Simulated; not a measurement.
**La: response to strain**

The parent structure is La (space group P6_3/mmc, No. 194; a = 3.7695 Å, c = 12.1136 Å; relaxed with 0.1 eV smearing). Axes: x lies along a and z along c of the hexagonal cell.

Strains are applied to the cell and any free atomic positions relax; under biaxial strain the out-of-plane vector relaxes too.

Method: DFT with PBE, PAW potentials and a 420 eV plane-wave cutoff, without spin-orbit coupling.

Notes on the quantities. energy relative to the base: free energy F; pressure: mean of the normal stresses, compression positive.

| variant | energy relative to the base | volume per atom | pressure |
|---|---|---|---|
| base | 0 meV/atom | 37.27 Å³ | 0.0 GPa |
| biaxial strain +0.41 %, plane normal [001], relaxed out of plane | – | 37.51 Å³ | -0.2 GPa |
| biaxial strain +0.46 %, plane normal [001], relaxed out of plane | – | 37.54 Å³ | -0.2 GPa |
| isotropic strain −0.59 % | +0.9 meV/atom | 36.61 Å³ | 0.5 GPa |
| isotropic strain +1.24 % | +4.0 meV/atom | 38.67 Å³ | -0.9 GPa |
| uniaxial strain ε_xx = +0.31 % | +0.1 meV/atom | 37.38 Å³ | -0.1 GPa |
| uniaxial strain ε_yy = +0.52 % | +0.2 meV/atom | 37.46 Å³ | -0.1 GPa |
| uniaxial strain ε_yy = +0.95 % | +0.5 meV/atom | 37.62 Å³ | -0.2 GPa |
| uniaxial strain ε_yy = +2.94 % | +4.6 meV/atom | 38.36 Å³ | -0.7 GPa |
| tensor shear ε_yz = +0.59 % | +0.2 meV/atom | 37.26 Å³ | 0.0 GPa |

Whether these cells are dynamically stable was not tested.
